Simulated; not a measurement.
## A computed series for Mo: alloy series

The reference is Mo in the bcc (W type) structure (space group Im-3m, No. 229).

```xyz
1
Lattice="-1.5804 1.5804 1.5804 1.5804 -1.5804 1.5804 1.5804 1.5804 -1.5804" Properties=species:S:1:pos:R:3 pbc="T T T"
Mo     0.0000     0.0000     0.0000
```

The other end (x = 1) is Cr in the bcc (W type) structure (space group Im-3m, No. 229; non-magnetic): 11.55 Å³/atom, gap zero.

Cr replaces a fraction x of Mo; each row is one arrangement (x, atoms in the cell, starting space group or random), fully relaxed.

Level of theory: PBE (PAW; 420 eV plane waves; without spin-orbit coupling).

```csv
Cr fraction x,volume per atom (Å³/atom)
0,15.788
"0.25 (R-3m, 4 atoms)",14.854
"0.333 (P-3m1, 3 atoms)",14.499
"0.5 (Fd-3m, 4 atoms)",13.779
"0.75 (Immm, 4 atoms)",?
1,11.549
```

**Question.** Fit V(x) = (1 − x) V(0) + x V(1) − b x(1 − x) with the ends held (b = 0 is Vegard's rule) to the rows shown and predict the withheld row.

**Answer.** Least squares on the printed values gives b = -0.53 Å³/atom, against 12.609 Å³/atom from the straight line alone (largest residual 0.026 Å³/atom); this predicts 12.709 Å³/atom, and the run gives 12.710 Å³/atom, in agreement.

Each cell is one ordered arrangement of few atoms, which overstates ordering effects compared with a random alloy. No phonon test of stability was made. Seeded moments were not kept for x(Cr) = 0.25, 4 atoms, R-3m, Mo → Cr, x(Cr) = 0.333, 3 atoms, P-3m1 and x(Cr) = 0.5, 4 atoms, Fd-3m and more. The final runs are not spin-polarised. Real Cr is antiferromagnetic at low temperature and ambient pressure, an order that this cell doesn't hold.
